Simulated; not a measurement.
## (GaN)8/(ZnO)2 wurtzite (10-10) superlattice on GaN

A (10-10) superlattice of 8 layers of GaN and 2 of ZnO (both in the wurtzite type), in-plane lattice that of GaN; the cell holds Ga16N16Zn4O4.

Method: PBE (plane waves to 420 eV, PAW). No spin–orbit coupling; PBE gaps are too small against experiment. Its k-point mesh 7×5×1, Fermi–Dirac width 0.01 eV.

| Property | Result |
|---|---|
| period | 28.07 Å |
| in-plane lattice vector | 3.218 Å |
| strain of bulk ZnO held on this lattice, in plane and along the normal | -1.87 and -0.95 %, then +1.53 % |
| PBE gap of the superlattice over the mesh and listed points off it | 1.27 eV |

```xyz
40
Lattice="3.2181 0.0000 0.0000 0.0000 5.2437 0.0000 0.0000 0.0000 28.0669" Properties=species:S:1:pos:R:3 pbc="T T T"
Ga     0.0000     0.0207     0.0424
N      0.0000     1.9570     0.0329
Ga     1.6091     2.5997     0.9286
N      1.6091     4.5758     0.9173
Ga     1.6091    -0.0148     2.7903
N      1.6091     1.9579     2.7991
Ga     0.0000     2.6010     3.7209
N      0.0000     4.5780     3.7135
Ga     0.0000    -0.0178     5.5749
N      0.0000     1.9568     5.5806
Ga     1.6091     2.6028     6.5073
N      1.6091     4.5784     6.5032
Ga     1.6091    -0.0185     8.3622
N      1.6091     1.9567     8.3654
Ga     0.0000     2.6031     9.2938
N      0.0000     4.5785     9.2910
Ga     0.0000    -0.0188    11.1493
N      0.0000     1.9566    11.1521
Ga     1.6091     2.6033    12.0809
N      1.6091     4.5785    12.0777
Ga     1.6091    -0.0191    13.9358
N      1.6091     1.9566    13.9400
Ga     0.0000     2.6040    14.8682
N      0.0000     4.5787    14.8625
Ga     0.0000    -0.0209    16.7222
N      0.0000     1.9562    16.7296
Ga     1.6091     2.6071    17.6528
N      1.6091     4.5798    17.6441
Ga     1.6091    -0.0222    19.5145
N      1.6091     1.9540    19.5258
Ga     0.0000     2.6426    20.4008
N      0.0000     4.5788    20.4102
Zn     0.0000    -0.0041    22.2783
O      0.0000     2.0534    22.2551
Zn     1.6091     2.6857    23.2923
O      1.6091     4.6847    23.3517
Zn     1.6091     0.0639    25.2177
O      1.6091     2.0628    25.1583
Zn     0.0000     2.6178    26.2317
O      0.0000     4.6753    26.2549
```
